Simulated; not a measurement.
**Relaxation of the atoms of a (001) slab of CsPbBr3 (cut from a parent of space group no. 221; 10 atoms in the cell) at several settings**

```yaml
crystal:
  lattice:
    - [5.94863, 0.00000, 0.00000]
    - [0.00000, 5.94863, 0.00000]
    - [0.00000, 0.00000, 24.92290]
  atoms:
    - { symbol: Cs, position: [0.00136, 0.99703, 0.43962] }
    - { symbol: Cs, position: [0.00179, 0.99278, 0.67949] }
    - { symbol: Pb, position: [0.49509, 0.49851, 0.32101] }
    - { symbol: Pb, position: [0.49879, 0.50173, 0.55911] }
    - { symbol: Br, position: [0.49749, 0.49950, 0.44082] }
    - { symbol: Br, position: [0.00241, 0.50432, 0.31904] }
    - { symbol: Br, position: [0.50183, 0.00257, 0.32037] }
    - { symbol: Br, position: [0.50007, 0.50357, 0.68087] }
    - { symbol: Br, position: [0.99861, 0.49997, 0.56036] }
    - { symbol: Br, position: [0.50256, 0.00002, 0.55997] }
```

Base: PBE, PAW files. Its settings: kpoints.mp_grid.grid = 2 2 1; hamiltonian.xc = pbe; hamiltonian.pseudopotentials = {kind: paw} (the program's default PAW files); scf.occupations.method = methfessel_paxton; scf.occupations.width = 0.1 eV; efield.axis = 3; efield.dipole_correction = true.

Each line gives the change from the base single point and the result:

- atoms moved at random; relax: default → atoms; relax.f_tol: default → 0.03 eV/Å: largest force (vector length) 0.035 eV/Å; relaxation steps 13; free energy against the base single point -57.6 meV/atom.
- atoms moved at random; scf.convergence.dr2_threshold: default (1e-07 eV) → 0.001 eV; relax: default → atoms; relax.f_tol: default → 0.03 eV/Å: largest force (vector length) 0.011 eV/Å; relaxation steps 13; free energy against the base single point -57.6 meV/atom.
- relax: default → atoms: largest force (vector length) 0.004 eV/Å; relaxation steps 28; free energy against the base single point -59.1 meV/atom.

The starting cell comes from a database of computed structures (which also holds hypothetical and non-ambient phases and stackings), without a prior relaxation at this level. The slab is cut from that crystal, the cubic high-temperature phase, and is one cell wide, which leaves no room for the octahedra to tilt as they do in the room-temperature phase. Its faces are unrelaxed in the base single point only. Its atoms were displaced at random. Spin polarisation is off, though cut faces can carry moments; a gap of a slab can lie between surface states.

Keys are those of the program.
